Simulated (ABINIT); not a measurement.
## Worked example: self-consistent single point of TlInSe₂ (I4/mcm, 8 atoms in the cell) in ABINIT

Method of the run: PBEsol, norm-conserving pseudopotentials (PseudoDojo nc-sr-04 PBEsol standard) (plane waves; ABINIT).

This input was run:

```
# TlInSe2, PseudoDojo nc-sr-04 PBEsol standard
pp_dirpath "./"
pseudos "Tl.upf, In.upf, Se.upf"
acell 6.7609284469 6.7609284469 6.7609284469 Angstrom
rprim
        -0.6064065065    0.6064065065    0.5143367553
         0.6064065065   -0.6064065065    0.5143367553
         0.6064065065    0.6064065065   -0.5143367553
natom 8
ntypat 3
znucl 81 49 34
typat 1 1 2 2 3 3 3 3
xcart
         0.0000000000   -0.0000000000    9.8569834311
         0.0000000000    0.0000000000    3.2856611437
         7.7476333363   -0.0000000000    3.2856611437
        -0.0000000000    7.7476333363    3.2856611437
         5.1029012206    2.6447321157    6.5713222874
         2.6447321157    5.1029012206    0.0000000000
        -2.6447321157    5.1029012206    6.5713222874
        10.3923654520    2.6447321157   -0.0000000000
ecut 43 Ha
ixc -116133
occopt 3
tsmear 0.00073499
nband 72
kptopt 1
ngkpt 3 3 3
nshiftk 1
shiftk 0 0 0
nstep 60
tolvrs 1.0e-12
prtwf 0
prtden 0
enunit 1
```

Output, abridged:

```
 Symmetries : space group I4/m c m (#140); Bravais tI (body-center tetrag.)

 -outvars: echo values of preprocessed input variables --------
            acell      1.2776303169E+01  1.2776303169E+01  1.2776303169E+01 Bohr
             ecut      4.30000000E+01 Hartree
           enunit           1
              ixc     -116133
         kptrlatt        3    0    0      0    3    0      0    0    3
          kptrlen      3.83289095E+01
            natom           8
            nband          72
            ngfft          80      80      80
             nkpt           6
            nstep          60
             nsym          16
           ntypat           3
           occopt           3
            rprim     -6.0640650650E-01  6.0640650650E-01  5.1433675530E-01
                       6.0640650650E-01 -6.0640650650E-01  5.1433675530E-01
                       6.0640650650E-01  6.0640650650E-01 -5.1433675530E-01
          spgroup         140
           tolvrs      1.00000000E-12
           tsmear      7.34990000E-04 Hartree
            typat      1  1  2  2  3  3  3  3
             xred      7.4999999779E-01  7.4999999779E-01  0.0000000000E+00
                       2.4999999779E-01  2.4999999779E-01  0.0000000000E+00
                       2.4999999779E-01  7.4999999779E-01  5.0000000000E-01
                       7.4999999779E-01  2.4999999779E-01  5.0000000000E-01
                       6.7067999759E-01  8.2931999799E-01  5.0000000000E-01
                       3.2931999799E-01  1.7067999759E-01  5.0000000000E-01
                       8.2931999799E-01  3.2931999799E-01  1.5864000040E-01
                       1.7067999759E-01  6.7067999759E-01  8.4135999960E-01
            znucl       81.00000   49.00000   34.00000

== DATASET  1 ==================================================================

 Real(R)+Recip(G) space primitive vectors, cartesian coordinates (Bohr,Bohr^-1):
 R(1)= -7.7476334  7.7476334  6.5713223  G(1)=  0.0000000  0.0645358  0.0760882
 R(2)=  7.7476334 -7.7476334  6.5713223  G(2)=  0.0645358  0.0000000  0.0760882
 R(3)=  7.7476334  7.7476334 -6.5713223  G(3)=  0.0645358  0.0645358  0.0000000
 Unit cell volume ucvol=  1.5777961E+03 bohr^3
 Angles (23,13,12)=  1.05339758E+02  1.05339758E+02  1.18093734E+02 degrees

 getcut: wavevector=  0.0000  0.0000  0.0000  ngfft=  80  80  80
         ecut(hartree)=     43.000   => boxcut(ratio)=   2.12147

12 -116133 2 -1 2008                          pspcod,pspxc,lmax,lloc,mmax
     nproj     2     2     2

12 -116133 2 -1 1940                          pspcod,pspxc,lmax,lloc,mmax
     nproj     2     2     2

12 -116133 2 -1 1198                          pspcod,pspxc,lmax,lloc,mmax
     nproj     2     2     2

   2.80211056E+04                                ecore*ucvol(ha*bohr**3)

_setup2: Arith. and geom. avg. npw (full set) are   21250.185   21250.182

--- !BeginCycle
solver: {iscf: 7, nstep: 60, nline: 4, wfoptalg: 0, }
tolerances: {tolvrs: 1.00E-12, }
...

     iter   Etot(hartree)      deltaE(h)  residm     vres2
 ETOT  1  -729.41058837344    -7.294E+02 1.751E+00 1.739E+03
 ETOT  2  -738.41597343864    -9.005E+00 1.982E-02 1.468E+03
 ETOT  3  -738.53593226501    -1.200E-01 1.335E-02 2.415E+02
 ETOT  4  -738.55206067772    -1.613E-02 5.838E-03 1.206E+01
 ETOT  5  -738.55285089814    -7.902E-04 3.150E-03 8.648E-02
 ETOT  6  -738.55285669722    -5.799E-06 1.350E-03 1.113E-02
   [... 5 lines left out ...]
 ETOT 12  -738.55285790063     4.206E-11 3.330E-04 2.205E-10
 ETOT 13  -738.55285790069    -6.139E-11 3.835E-04 4.161E-10
 ETOT 14  -738.55285790066     2.478E-11 2.559E-04 8.616E-12
 ETOT 15  -738.55285790070    -3.661E-11 3.062E-04 1.987E-12
 ETOT 16  -738.55285790064     5.821E-11 2.171E-04 3.787E-13

 At SCF step   16       vres2   =  3.79E-13 < tolvrs=  1.00E-12 =>converged.

 Cartesian components of stress tensor (hartree/bohr^3)
  sigma(1 1)=  5.63348996E-05  sigma(3 2)=  0.00000000E+00
  sigma(2 2)=  5.63348996E-05  sigma(3 1)=  0.00000000E+00
  sigma(3 3)=  7.00379732E-05  sigma(2 1)=  0.00000000E+00

 ----iterations are completed or convergence reached----

 reduced coordinates (array xred) for    8 atoms
       0.749999997785      0.749999997785      0.000000000000
       0.249999997785      0.249999997785      0.000000000000
       0.249999997785      0.749999997785      0.500000000000
       0.749999997785      0.249999997785      0.500000000000
       0.670679997585      0.829319997986      0.500000000000
       0.329319997986      0.170679997585      0.500000000000
       0.829319997986      0.329319997986      0.158640000401
       0.170679997585      0.670679997585      0.841359999599
 cartesian forces (eV/Angstrom) at end:
    1      0.00000000000000    -0.00000000000000    -0.00000000000000
    2      0.00000000000000     0.00000000000000    -0.00000000000000
    3      0.00000000000000    -0.00000000000000    -0.00000000000000
    4      0.00000000000000    -0.00000000000000    -0.00000000000000
    5     -0.01198941185849     0.01198941185849    -0.00000000000000
    6      0.01198941185849    -0.01198941185849     0.00000000000000
    7     -0.01198941185849    -0.01198941185849    -0.00000000000000
    8      0.01198941185849     0.01198941185849    -0.00000000000000
 frms,max,avg= 6.9220902E-03 1.1989412E-02   0.000E+00  0.000E+00  0.000E+00 e/A
 length scales= 12.776303168677 12.776303168677 12.776303168677 bohr
              =  6.760928446900  6.760928446900  6.760928446900 angstroms
 Fermi (or HOMO) energy (eV) =   3.72105   Average Vxc (eV)=  -9.82496
 Eigenvalues (   eV  ) for nkpt=   6  k points:
 kpt#   1, nband= 72, wtk=  0.03704, kpt=  0.0000  0.0000  0.0000 (reduced coord)
 -43.71682  -43.71682  -43.71677  -43.71667  -43.71587  -43.71582  -43.71565  -43.71565
 -43.62920  -43.62914  -43.62912  -43.62912  -43.59631  -43.59631  -43.59630  -43.59622
 -43.57917  -43.57915  -43.57901  -43.57901  -11.22840  -11.22840  -11.08423  -11.07519
 -10.90852  -10.89233  -10.89233  -10.86233  -10.84518  -10.76258   -9.55019   -8.57178
  -8.27752   -8.27752   -7.58518   -7.28326   -7.28326   -7.27909   -7.26041   -7.24716
  -7.20549   -7.20549   -7.20022   -7.12056   -2.47571   -1.69296   -0.89859   -0.61745
  -0.52498    0.02580    0.02580    0.26409    0.26409    0.78130    2.28994    2.37876
   2.37876    2.51483    5.21117    6.19563    6.29848    7.12132    7.12132    8.22155
   8.22155    8.49004    8.49004    9.33221    9.37168    9.37168   10.75715   10.98178
 prteigrs : prtvol=0 or 1, do not print more k-points.

--- !EnergyTerms
comment             : Components of total free energy in Hartree
kinetic             :  4.59858740071432E+02
hartree             :  2.10231134423895E+02
xc                  : -1.73499688329150E+02
Ewald energy        : -4.04371610884377E+02
psp_core            :  1.77596492278905E+01
local_psp           : -5.87713633675467E+02
non_local_psp       : -2.60817448734866E+02
internal            : -7.38552857900642E+02
'-kT*entropy'       : -1.50898351752342E-15
total_energy        : -7.38552857900642E+02
total_energy_eV     : -2.00970453172344E+04
band_energy         : -7.95825339346672E+01
...

-Cartesian components of stress tensor (GPa)         [Pressure= -1.7918E+00 GPa]
- sigma(1 1)=  1.65742969E+00  sigma(3 2)=  0.00000000E+00
- sigma(2 2)=  1.65742969E+00  sigma(3 1)=  0.00000000E+00
- sigma(3 3)=  2.06058797E+00  sigma(2 1)=  0.00000000E+00

 Calculation completed.
```

The run converged in 16 iterations.

The starting cell comes from a database of computed structures (which also holds hypothetical and non-ambient phases and stackings), without a prior relaxation at this level. Its lattice was rescaled by a random factor within 2.5 % of one.

Cost on one core of a shared machine: roughly 10 min.
